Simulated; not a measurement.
```xyz
2
Lattice="-0.0334 2.2279 2.2749 2.2279 -0.0334 2.2749 2.1945 2.1945 0.0000" Properties=species:S:1:pos:R:3 pbc="T T T"
B      0.0000     0.0000    -0.0065
P      1.0973     1.0973     1.1440
```

Calculation: PBE with spin-orbit coupling, rigid bands (plane waves, PAW). Condition of this run: uniaxial stress along [110] of 12 GPa (compression positive) (the target of the relaxation). How the cell was made: cell and atoms relaxed with PBEsol, then loaded as said.

Problem. Predict the electron conductivity mass (n e² τ/σ) at 300 K, by direction if it differs.

Solution. 0.41 (x), 0.41 (y), 0.24 (z) mₑ.

Problem. What conductivity effective mass do dilute holes have at 300 K, from the diagonal elements of σ along x, y and z?

Solution. 0.31 (x), 0.31 (y), 0.29 (z) mₑ. The x and y values aren't principal masses: σxy is nearly as large as σxx, so holes are far lighter along the stress axis [110] than along [1-10].

Problem. And the band gap?

Solution. 0.86 eV at this level; semilocal functionals usually fall short of the measured gap.

Rigid bands, one relaxation time for all states, no polarons. Geometry: cell and atoms relaxed with PBEsol.
